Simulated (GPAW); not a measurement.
Checking a run of GPAW on GaN (F-43m, 2 atoms in the cell). The aim is a self-consistent single point with DFT PBEsol, plane waves, GPAW PAW datasets PBEsol (made by gpaw-setup).

Cell that was meant: a = 3.1869 Å, b = 3.1869 Å, c = 3.1869 Å, α = 60.00°, β = 60.00°, γ = 60.00°.

Part of the input:

```python
            nbands=-4,
            convergence={'bands': -2},
            symmetry={'symmorphic': False, 'tolerance': 0.0005},
            charge=2,
            maxiter=150,
            txt='-')
```

The program printed (abridged):

```
Input parameters:
  charge: 2
  convergence: {bands: -2}
  kpts: [9 9 9]
  maxiter: 150
  mode: {ecut: 950.0,
         name: pw}
   [... lines left out ...]
   1 N      3.380250    3.380250    3.380250    ( 0.0000,  0.0000,  0.0000)

Unit cell:
           periodic     x           y           z      points  spacing
  1. axis:    yes    0.000000    2.253500    2.253500    24     0.1084
  2. axis:    yes    2.253500    0.000000    2.253500    24     0.1084
  3. axis:    yes    2.253500    2.253500    0.000000    24     0.1084

  Lengths:   3.186930   3.186930   3.186930
  Angles:   60.000000  60.000000  60.000000

Effective grid spacing dv^(1/3) = 0.1183
     iter     time        total  log10-change:
                         energy   eigst   dens
iter:   1 --:--:--   -25.027975   +0.77
iter:   2 --:--:--   -24.154082   -0.93  -0.36
iter:   3 --:--:--   -21.095389   +0.46  -0.40
iter:   4 --:--:--   -20.884834   -1.19  -0.98
iter:   5 --:--:--   -20.853105   -2.23  -1.09
iter:   6 --:--:--   -20.784927   -0.78  -1.05
iter:   7 --:--:--   -20.771385   -2.71  -1.65
iter:   8 --:--:--   -20.790136   -2.15  -1.82
iter:   9 --:--:--   -20.766021   -1.82  -1.58
iter:  10 --:--:--   -20.766118   -3.39  -2.89
iter:  11 --:--:--   -20.766120c  -4.34  -3.02
iter:  12 --:--:--   -20.766101c  -4.59  -3.05
iter:  13 --:--:--   -20.766100c  -5.44  -3.42
iter:  14 --:--:--   -20.766100c  -6.39  -3.49
iter:  15 --:--:--   -20.766100c  -6.83  -3.52
iter:  16 --:--:--   -20.766099c  -6.58  -3.60
iter:  17 --:--:--   -20.766098c  -6.19  -3.74
iter:  18 --:--:--   -20.766098c  -6.62  -4.11c
iter:  19 --:--:--   -20.766098c  -7.85c -4.21c
Converged after 19 iterations.

Dipole moment: (1.726104, 1.726104, 1.726104) |e|*Ang

Energy contributions relative to reference atoms: (reference = -54320.405483)

Kinetic:        -50.423276
Potential:      +18.767971
External:        +0.000000
XC:             +10.710361
Entropy (-ST):   +0.000000
Local:           +0.178847
SIC:             +0.000000
--------------------------
Free energy:    -20.766098
Extrapolated:   -20.766098

Showing only first 2 kpts
 Kpt  Band  Eigenvalues  Occupancy
  0     1      3.97901    2.00000
  0     2      3.97901    2.00000
  0     3      3.97901    0.00000
  0     4      8.17958    0.00000

  1     1      3.23105    2.00000
  1     2      3.73366    2.00000
  1     3      3.73366    0.00000
  1     4      8.98613    0.00000

Fermi level: 2.97505

No gap
No difference between direct/indirect transitions
Energy (eV): -20.766098

Forces in eV/Ang:
  0 Ga    0.00000    0.00000    0.00000
  1 N     0.00000   -0.00000   -0.00000

Stress tensor:
     0.808725    -0.000000    -0.000000
    -0.000000     0.808725     0.000000
    -0.000000     0.000000     0.808725
Stress (GPa, Voigt): [129.5721 129.5721 129.5721   0.      -0.      -0.    ]
```

Question: Is this run sound? If not, what is wrong?

Answer: The run is not sound. The fault is an unintended net charge. A charged periodic cell changes the electron count and is neutralised by a uniform background, so energy, forces and pressure belong to another system. To fix it, remove the charge. The run converged in 19 iterations without an error; against the sound input no clean gap remains on the mesh (levels overlap or are partly filled), against 1.79 eV before.

The sound input it was made from differs as follows (other fixes are possible):
```diff
-            charge=2,
```

With that input, the run converged in 13 iterations: free energy E − TS (from the program's reference atoms) -13.0271 eV; top of the valence band (on the code's own zero) 6.25 eV; gap on the k-point mesh 1.79 eV (DFT PBEsol, plane waves, GPAW PAW datasets PBEsol (made by gpaw-setup)).

On the sound input: the starting cell comes from a database of computed structures (which also holds hypothetical and non-ambient phases and stackings), without a prior relaxation at this level.
